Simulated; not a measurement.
Consider this model of molten Ga24O35. The frame is taken from the liquid, at a set temperature of 2400 K (mean kinetic temperature of the stretch 2539 K), run with the CHGNet potential and a short-range wall. O atoms were pushed apart under 1.9 Å during the dynamics, to hinder bonds among them. The volume is set by the preparation, not predicted. It is a model cell: composition and starting density were chosen by hand, and all elements were melted together. Formal charges leave 2 electrons over. The stretch lasted under a few ps.

```
Ga24O35
1.0
    9.29364     0.00000     0.00000
    0.00000     9.29364     0.00000
    0.00000     0.00000     9.29364
Ga O
24 35
Direct
  0.39740   0.41975   0.46581
  0.07149   0.60533   0.41180
  0.52849   0.68197   0.67715
  0.42285   0.35032   0.10820
  0.19208   0.08006   0.07968
  0.86674   0.46504   0.83551
  0.79951   0.90931   0.22626
  0.87722   0.98099   0.92044
  0.23109   0.60353   0.74662
  0.09534   0.95300   0.69773
  0.80186   0.27828   0.31007
  0.74949   0.54636   0.39687
  0.38903   0.14977   0.73711
  0.07302   0.47984   0.12221
  0.30847   0.73614   0.07734
  0.66220   0.58987   0.10883
  0.80600   0.82221   0.56619
  0.00699   0.08842   0.36899
  0.28616   0.93064   0.42911
  0.54367   0.41135   0.79222
  0.50365   0.02972   0.09821
  0.58718   0.07318   0.52918
  0.48443   0.74010   0.28751
  0.06984   0.26378   0.86605
  0.10077   0.44932   0.79027
  0.58405   0.18906   0.73517
  0.24627   0.57226   0.99208
  0.86539   0.65170   0.51328
  0.09227   0.97024   0.47206
  0.38299   0.76050   0.44997
  0.38394   0.10646   0.52821
  0.30662   0.91578   0.02675
  0.41026   0.56740   0.76464
  0.19955   0.08602   0.29479
  0.54370   0.96011   0.26555
  0.17538   0.12169   0.77274
  0.17779   0.50838   0.52489
  0.49671   0.74118   0.09224
  0.83186   0.93849   0.41329
  0.62396   0.82996   0.65692
  0.02692   0.02123   0.00959
  0.88341   0.27487   0.85585
  0.13847   0.66112   0.22111
  0.90481   0.14197   0.21593
  0.40115   0.35010   0.63162
  0.87403   0.52486   0.02167
  0.69879   0.71370   0.29114
  0.70966   0.54660   0.75068
  0.55622   0.55801   0.43276
  0.92696   0.45884   0.33571
  0.37081   0.31414   0.29070
  0.16304   0.29140   0.06468
  0.70494   0.18137   0.43276
  0.89972   0.97531   0.70428
  0.24470   0.80900   0.70594
  0.69920   0.44044   0.23117
  0.69689   0.97560   0.03318
  0.56673   0.46254   0.98088
  0.41675   0.18182   0.99803
```

Calculation: PBE, scalar-relativistic without spin-orbit coupling (plane waves to 420 eV, PAW). Sampling: the zone centre alone; Fermi-Dirac width 0.1 eV; no spin polarisation.

Q: What static pressure (without the ions' kinetic part) does the frame have on this sampling and cutoff?

A: 4.12 GPa

Q: Give the DFT forces beside those of the CHGNet potential, and the mean absolute difference of the components.

A: 
| atom | Fx | Fy | Fz | Fx CHGNet | Fy CHGNet | Fz CHGNet |
|---|---|---|---|---|---|---|
| Ga1 | -0.84 | 1.06 | -4.09 | -0.80 | 0.90 | -3.90 |
| Ga2 | -1.88 | 0.21 | -1.58 | -1.61 | 0.10 | -1.69 |
| Ga3 | -0.25 | -2.19 | -1.25 | -0.41 | -2.40 | -1.30 |
| Ga4 | -0.13 | 1.06 | -0.45 | -0.19 | 0.99 | -0.26 |
| Ga5 | 1.73 | 0.72 | 2.59 | 1.32 | 0.52 | 2.58 |
| Ga6 | 0.85 | 0.85 | -0.43 | 0.69 | 0.99 | -0.37 |
| Ga7 | -2.86 | 0.01 | -1.17 | -2.65 | 0.07 | -0.72 |
| Ga8 | -4.83 | 0.57 | -2.15 | -3.92 | 0.32 | -1.69 |
| Ga9 | -4.78 | -0.47 | -0.19 | -4.04 | -0.40 | -0.16 |
| Ga10 | 1.87 | -0.95 | -1.27 | 1.79 | -1.09 | -1.63 |
| Ga11 | 0.00 | 2.85 | -2.29 | -0.05 | 2.48 | -1.98 |
| Ga12 | 0.02 | -0.05 | -0.19 | 0.11 | -0.23 | -0.61 |
| Ga13 | -1.22 | 1.22 | -1.22 | -1.03 | 0.86 | -1.08 |
| Ga14 | -0.18 | 1.19 | -1.46 | -0.11 | 1.27 | -1.37 |
| Ga15 | -4.42 | -2.77 | -1.28 | -3.49 | -2.72 | -0.89 |
| Ga16 | 1.72 | -0.60 | -1.50 | 1.68 | -0.44 | -1.26 |
| Ga17 | -0.30 | 1.57 | 1.72 | -0.42 | 1.42 | 1.52 |
| Ga18 | -0.11 | 1.30 | -2.09 | -0.41 | 1.40 | -1.42 |
| Ga19 | 0.02 | 3.01 | 0.07 | 0.11 | 2.47 | 0.41 |
| Ga20 | 1.02 | -1.45 | -1.85 | 0.83 | -1.16 | -1.85 |
| Ga21 | -0.43 | -0.32 | -2.53 | -0.56 | -0.17 | -2.18 |
| Ga22 | -1.11 | 0.77 | 0.79 | -1.26 | 1.10 | 0.47 |
| Ga23 | 3.02 | 0.98 | 2.66 | 2.52 | 0.86 | 2.14 |
| Ga24 | 2.24 | 1.05 | 0.44 | 1.94 | 0.94 | 0.60 |
| O25 | -1.57 | 0.86 | -0.03 | -1.53 | 0.57 | 0.08 |
| O26 | 0.24 | -0.88 | 0.60 | 0.27 | -0.37 | 0.52 |
| O27 | -0.49 | -0.29 | -0.03 | -0.70 | -0.28 | -0.05 |
| O28 | 2.79 | -0.43 | 0.98 | 2.42 | -0.30 | 0.83 |
| O29 | 1.71 | -4.66 | 6.94 | 1.84 | -4.46 | 6.28 |
| O30 | -1.12 | 0.95 | -0.16 | -1.20 | 1.30 | -0.15 |
| O31 | 0.57 | -3.23 | 0.17 | 0.81 | -3.30 | 0.28 |
| O32 | 0.33 | 3.40 | 0.19 | 0.26 | 3.55 | 0.20 |
| O33 | 2.89 | 0.77 | 0.62 | 2.71 | 0.54 | 0.56 |
| O34 | 1.15 | -0.60 | -3.25 | 0.80 | -0.65 | -3.25 |
| O35 | -0.03 | -0.73 | 2.91 | -0.07 | -0.55 | 2.54 |
| O36 | 1.86 | 0.04 | -0.21 | 1.63 | 0.28 | -0.31 |
| O37 | 2.98 | -0.28 | 1.59 | 2.89 | 0.02 | 1.39 |
| O38 | 3.04 | -1.89 | -0.03 | 2.72 | -2.04 | -0.04 |
| O39 | 0.36 | 0.97 | -0.14 | 0.51 | 0.75 | -0.33 |
| O40 | 2.38 | 4.40 | -1.21 | 2.51 | 3.83 | -0.92 |
| O41 | 0.81 | -0.65 | 0.23 | 0.67 | -0.53 | -0.13 |
| O42 | -1.64 | -1.98 | -0.16 | -1.29 | -2.02 | -0.20 |
| O43 | -0.67 | -0.39 | 1.29 | -0.93 | -0.67 | 1.49 |
| O44 | -0.37 | -0.14 | -0.31 | -0.98 | 0.02 | -0.39 |
| O45 | 0.36 | -1.59 | 4.39 | 0.33 | -0.97 | 3.81 |
| O46 | 0.82 | 1.42 | 1.30 | 1.18 | 1.42 | 1.56 |
| O47 | 0.44 | 1.65 | -3.00 | 0.49 | 1.69 | -3.09 |
| O48 | -1.72 | -0.49 | -0.78 | -1.77 | -0.67 | -0.85 |
| O49 | -2.66 | -0.52 | 2.25 | -2.81 | -0.71 | 2.31 |
| O50 | 2.23 | -1.06 | -0.03 | 2.43 | -0.98 | 0.05 |
| O51 | 0.58 | 1.53 | 0.49 | 0.94 | 1.82 | 0.39 |
| O52 | -0.87 | 0.56 | -0.85 | -0.94 | 0.53 | -1.05 |
| O53 | -0.51 | 0.60 | 1.31 | -0.37 | 0.71 | 1.15 |
| O54 | -0.84 | -1.54 | 1.48 | -0.67 | -1.18 | 1.46 |
| O55 | -1.63 | -0.05 | 0.26 | -1.66 | -0.03 | 0.38 |
| O56 | -1.45 | -2.56 | 0.01 | -1.70 | -2.46 | 0.06 |
| O57 | 2.35 | -0.64 | -0.07 | 2.46 | -0.41 | -0.22 |
| O58 | -1.60 | -1.46 | 1.81 | -1.76 | -1.53 | 2.07 |
| O59 | 0.13 | -0.73 | 0.14 | 0.45 | -0.97 | 0.18 |
(forces in eV/Å)
Mean absolute difference 0.199 eV/Å against an r.m.s. DFT component of 1.74 eV/Å.
